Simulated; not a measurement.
**SnSe under a change: uniaxial strain ε_xx = +5.99 %**

The reference is SnSe in the GeS type structure (space group Pnma, No. 62; a = 11.5344 Å, b = 4.1208 Å, c = 4.5784 Å; layered, stacked along the Cartesian x axis). Axes: x, y, z lie along a, b, c of the conventional cell.

One thing is altered: uniaxial strain ε_xx = +5.99 %, all other strain components held at zero, atoms relaxed at fixed cell.

Level of theory: r2SCAN+rVV10, PAW, 500 eV (no SOC), earlier PAW set. Γ-centred 3×8×7 mesh, Fermi–Dirac width 0.05 eV.

The volume per atom grows by 1.63 Å³, from 27.20 Å³ to 28.83 Å³ and the space group remains Pnma (No. 62). The energy rises by 13 meV/atom and the pressure (mean of the normal stresses, compression positive) goes from zero to -1.02 GPa. The band gap decreases by 0.12 eV to 0.77 eV and the gap character changes from indirect, k = (0, 0, 0.429) in the run's primitive reciprocal basis → Y–Γ (33 % along) to indirect, k = (0, 0, 0.429) in the run's primitive reciprocal basis → Γ. The smallest direct gap decreases by 0.10 eV to 1.08 eV and the electron mass goes from 1.1 mₑ along a, 0.16 mₑ along b, 0.18 mₑ along c (off the special points) to 0.096 mₑ along x, 1.0 mₑ along y, 1.5 mₑ along z (at Γ). The largest internal atomic displacement comes out as 0.100 Å and the stress (xx, yy, zz, yz, xz, xy; compression positive) is (-2.14, -0.37, -0.55, 0.00, 0.00, 0.00) GPa.

Masses are band curvatures over ±0.01 Å⁻¹ around the edge. No phonon test of stability was made.
